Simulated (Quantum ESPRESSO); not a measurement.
# Short convergence ladders for WS2 (R3m, 3 atoms in the cell)

```yaml
crystal:
  lattice:
    - [1.58766, 0.91663, 6.47033]
    - [-1.58766, 0.91663, 6.47033]
    - [0.00000, -1.83327, 6.47033]
  atoms:
    - { symbol: W, position: [0.00325, 0.00325, 0.00325] }
    - { symbol: S, position: [0.41411, 0.41411, 0.41411] }
    - { symbol: S, position: [0.25392, 0.25392, 0.25392] }
```

Base method: LDA (PZ), GBRV 1.5 ultrasoft (LDA) pseudopotentials (plane waves; Quantum ESPRESSO).

Base settings: ecutwfc = 40 Ry; ecutrho = 320 Ry; occupations = fixed; potentials = {W: w_lda_v1.2.uspp.F.UPF, S: s_lda_v1.4.uspp.F.UPF}; K_POINTS = automatic 4 4 4 0 0 0; nbnd = 15; conv_thr = 1e-10 Ry.

The count of work is k-points × plane waves × bands × iterations; it is no time. 

**The k-point mesh**

Only quantities that move along the ladder and can be compared are tabulated.

| K_POINTS | free energy less the last step's (meV/atom) | pressure (GPa) | largest difference of a force vector from the last step's (eV/Å) | count of work / last |
|---|---|---|---|---|
| automatic 2 2 2 0 0 0 | 345.58 | -2.19 | 0.627 | 0.0077 |
| automatic 4 4 4 0 0 0 | -18.71 | -5.25 | 0.059 | 0.035 |
| automatic 5 5 5 0 0 0 | 0.17 | -4.85 | 0.003 | 0.048 |
| automatic 7 7 7 0 0 0 | -0.35 | -4.87 | 0.002 | 0.12 |
| automatic 9 9 9 0 0 0 | 0.06 | -4.86 | 0.001 | 0.22 |
| automatic 11 11 11 0 0 0 | 0.01 | -4.87 | 0.000 | 0.37 |
| automatic 13 13 13 0 0 0 | 0.01 | -4.87 | 0.000 | 0.55 |
| automatic 16 16 16 0 0 0 | 0.00 | -4.87 | 0.000 | 1.0 |

Coarsest K_POINTS that holds the forces within 0.02 eV/Å of the last step, with all finer ones: automatic 5 5 5 0 0 0, at 0.048 of the last step's count of work; the step before is off by 0.059 eV/Å.

Coarsest K_POINTS that holds the free energy within 0.5 meV/atom of the last step, with all finer ones: automatic 5 5 5 0 0 0, at 0.048 of the last step's count of work; the step before is off by 19 meV/atom.

Coarsest K_POINTS that holds the pressure within 0.1 GPa of the last step, with all finer ones: automatic 5 5 5 0 0 0, at 0.048 of the last step's count of work; the step before is off by 0.38 GPa.

**The width of Fermi-Dirac smearing**

In this ladder: occupations = smearing; nbnd = default; smearing = fd.

The mesh stays at the base's, so the ladder's end is converged at best in this setting alone.

WS2 is a semiconductor: once the width is small against the gap, the occupations are as good as fixed, and narrower widths need no finer mesh.

Only quantities that move along the ladder and can be compared are tabulated; pressure and forces are left out.

```tsv
degauss	free energy less the last step's (meV/atom)	energy extrapolated to zero width less the last step's (meV/atom)
0.073499 Ry	-500.61	231.15
0.036749 Ry	-45.12	46.62
0.0147 Ry	-0.60	1.02
0.0073499 Ry	-0.01	0.02
0.00147 Ry	0.00	0.00
```

Widest degauss that holds the free energy within 1 meV/atom of the last step, with all finer ones: 0.0147 Ry; the step before is off by 45 meV/atom.

Widest degauss that holds the energy extrapolated to zero width within 0.5 meV/atom of the last step, with all finer ones: 0.0073499 Ry; the step before is off by 1.0 meV/atom.

On the base run: the starting cell comes from a database of computed structures (which also holds hypothetical and non-ambient phases and stackings), without a prior relaxation at this level. Its lattice was rescaled by up to half a per cent. One atom was moved a little off its site on purpose. Spin polarisation is off. In the base run, with a pressure of about -5 GPa the cell is away from its equilibrium volume at this level. In the base run, forces exceed 1 eV/Å.
